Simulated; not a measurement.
A geometry from early in the relaxation of the (111)B surface of zinc-blende InP, from a spin-polarised start, P-terminated, 2x2 with 3 OH on 4 top atoms (bottom of the slab: 3 H on 4 bottom sites).

```yaml
crystal:
  lattice:
    - [8.42871, 0.00000, 0.00000]
    - [-4.21436, 7.29948, 0.00000]
    - [0.00000, 0.00000, 31.50000]
  atoms:
    - { symbol: In, position: [0.33333, 0.16667, 0.31423] }
    - { symbol: In, position: [0.83333, 0.16667, 0.31423] }
    - { symbol: In, position: [0.33333, 0.66667, 0.31423] }
    - { symbol: In, position: [0.83333, 0.66667, 0.31423] }
    - { symbol: P, position: [0.16667, 0.33333, 0.34154] }
    - { symbol: P, position: [0.66667, 0.33333, 0.34154] }
    - { symbol: P, position: [0.16667, 0.83333, 0.34154] }
    - { symbol: P, position: [0.66667, 0.83333, 0.34154] }
    - { symbol: In, position: [0.16667, 0.33333, 0.42347] }
    - { symbol: In, position: [0.66667, 0.33333, 0.42347] }
    - { symbol: In, position: [0.16667, 0.83333, 0.42347] }
    - { symbol: In, position: [0.66667, 0.83333, 0.42347] }
    - { symbol: P, position: [0.00000, 0.00000, 0.45078] }
    - { symbol: P, position: [0.50000, 0.00000, 0.45078] }
    - { symbol: P, position: [0.00000, 0.50000, 0.45078] }
    - { symbol: P, position: [0.50000, 0.50000, 0.45078] }
    - { symbol: In, position: [0.00000, 0.00000, 0.53271] }
    - { symbol: In, position: [0.50000, 0.00000, 0.53271] }
    - { symbol: In, position: [0.00000, 0.50000, 0.53271] }
    - { symbol: In, position: [0.50000, 0.50000, 0.53271] }
    - { symbol: P, position: [0.33333, 0.16667, 0.56002] }
    - { symbol: P, position: [0.83333, 0.16667, 0.56002] }
    - { symbol: P, position: [0.33333, 0.66667, 0.56002] }
    - { symbol: P, position: [0.83333, 0.66667, 0.56002] }
    - { symbol: In, position: [0.33333, 0.16667, 0.64195] }
    - { symbol: In, position: [0.83333, 0.16667, 0.64195] }
    - { symbol: In, position: [0.33333, 0.66667, 0.64195] }
    - { symbol: In, position: [0.83333, 0.66667, 0.64195] }
    - { symbol: P, position: [0.16667, 0.33333, 0.66926] }
    - { symbol: P, position: [0.66667, 0.33333, 0.66926] }
    - { symbol: P, position: [0.16667, 0.83333, 0.66926] }
    - { symbol: P, position: [0.66667, 0.83333, 0.66926] }
    - { symbol: H, position: [0.33333, 0.16667, 0.25741] }
    - { symbol: H, position: [0.83333, 0.16667, 0.25741] }
    - { symbol: H, position: [0.33333, 0.66667, 0.25741] }
    - { symbol: O, position: [0.16667, 0.33333, 0.72418] }
    - { symbol: H, position: [0.25921, 0.33333, 0.74259] }
    - { symbol: O, position: [0.66667, 0.33333, 0.72418] }
    - { symbol: H, position: [0.75921, 0.33333, 0.74259] }
    - { symbol: O, position: [0.16667, 0.83333, 0.72418] }
    - { symbol: H, position: [0.25921, 0.83333, 0.74259] }
```

Slab: 41 atoms, 15.3 Å thick at the start with caps and adatoms; k 3x3x1, smearing 0.025 eV, dipole-corrected; one frame; no symmetry held; spin-polarised from one start with parallel moments (other orders not tried), no spin-orbit, no U.

**Question.** Which of the free atoms feel forces over three tenths of the largest in PBE, and what are they? Held atoms (counted from 1): 9, 10, 11, 12, 13, 14, 15, 16.

**Answer.** 

```
atom  Fx (eV/Å)     Fy     Fz
----  ---------  -----  -----
P30        0.74   0.14   1.32
P31        0.65   0.00   1.37
P29        0.61   0.11   1.31
O38       -1.06  -0.09  -0.74
O40       -1.01  -0.04  -0.79
O36       -1.02  -0.02  -0.76
In4        0.02  -0.01   1.25
In26      -0.11  -1.09   0.14
In28      -0.89   0.43   0.20
In27       0.85   0.53   0.05
H41        0.43   0.02  -0.82
H37        0.40   0.01  -0.79
H39        0.41   0.01  -0.80
In1       -0.18   0.10  -0.78
In2        0.18   0.11  -0.77
In3       -0.01  -0.21  -0.77
P5         0.02  -0.01   0.46
H33        0.02  -0.01   0.43
H34       -0.02  -0.02   0.43
H35        0.00   0.03   0.43
```
